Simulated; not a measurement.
## Zr: uniaxial strain ε_xx = +0.50 %

Start from Zr in the hcp (Mg type) structure (space group P6_3/mmc, No. 194; a = 3.230 Å, c = 5.179 Å; relaxed with 0.1 eV smearing). Axes: x lies along a and z along c of the hexagonal cell.

Now apply this change: the cell is stretched by 0.50 % along x with no lateral relaxation; the atoms relax in the strained cell.

Method: PBE, scalar-relativistic without spin-orbit coupling. Γ-centred 21×21×11 mesh, Fermi–Dirac width 0.1 eV.

```json
[
 {"quantity": "volume per atom", "base": "23.40 Å³", "changed": "23.52 Å³", "shift": "+0.12 Å³"},
 {"quantity": "space group", "base": "P6_3/mmc (No. 194)", "changed": "Cmcm (No. 63)", "shift": "–"},
 {"quantity": "energy relative to the base (free energy F)", "base": "0 meV/atom", "changed": "+0.3 meV/atom", "shift": "+0.3 meV/atom"},
 {"quantity": "pressure (mean of the normal stresses, compression positive)", "base": "0.0 GPa", "changed": "-0.5 GPa", "shift": "-0.5 GPa"},
 {"quantity": "band gap", "base": "zero", "changed": "zero", "shift": "–"},
 {"quantity": "stress (xx, yy, zz, yz, xz, xy; compression positive)", "base": "–", "changed": "(-0.7, -0.3, -0.3, 0.0, 0.0, 0.0) GPa", "shift": "–"}
]
```

No phonon test of stability was made. All final runs are without spin polarisation.
